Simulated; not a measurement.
A structure of Al-slab on TiN(111), Ti-ended-slab (a run towards one local minimum of the spacing) (facing Al atop Ti, held by symmetry; layers strained to one cell) off equilibrium:

```xyz
11
Lattice="2.9584 0.0000 0.0000 -1.4792 2.5620 0.0000 0.0000 0.0000 34.8010" Properties=species:S:1:pos:R:3 pbc="T T T"
Ti     0.0000     1.7080     9.0000
N      1.4792     0.8540    10.2182
Ti     0.0000     0.0000    11.4364
N      0.0000     1.7080    12.6546
Ti     1.4792     0.8540    13.8728
N      0.0000     0.0000    15.0910
Ti     0.0000     1.7080    16.3092
Al     0.0000     1.7080    18.8382
Al     0.0000     0.0000    21.1592
Al     1.4792     0.8540    23.4801
Al     0.0000     1.7080    25.8010
```

All values below come from PBE+D3(BJ) (plane waves to 420 eV, PAW). No spin–orbit coupling; the runs are not spin-polarised. Its k-point mesh 18×18×1, Fermi–Dirac width 0.05 eV. A dipole correction is on.

Question: What forces act on the atoms (eV/Å, in the order given)?

Answer: 
```json
[
 {"atom": "Ti1", "Fx": "0.000", "Fy": "0.000", "Fz": "1.172"},
 {"atom": "N2", "Fx": "0.000", "Fy": "0.000", "Fz": "-0.683"},
 {"atom": "Ti3", "Fx": "0.000", "Fy": "0.000", "Fz": "-1.005"},
 {"atom": "N4", "Fx": "0.000", "Fy": "0.000", "Fz": "-0.014"},
 {"atom": "Ti5", "Fx": "0.000", "Fy": "0.000", "Fz": "1.016"},
 {"atom": "N6", "Fx": "0.000", "Fy": "0.000", "Fz": "0.821"},
 {"atom": "Ti7", "Fx": "0.000", "Fy": "0.000", "Fz": "-1.837"},
 {"atom": "Al8", "Fx": "0.000", "Fy": "0.000", "Fz": "0.814"},
 {"atom": "Al9", "Fx": "0.000", "Fy": "0.000", "Fz": "0.027"},
 {"atom": "Al10", "Fx": "0.000", "Fy": "0.000", "Fz": "-0.161"},
 {"atom": "Al11", "Fx": "0.000", "Fy": "0.000", "Fz": "-0.148"}
]
```
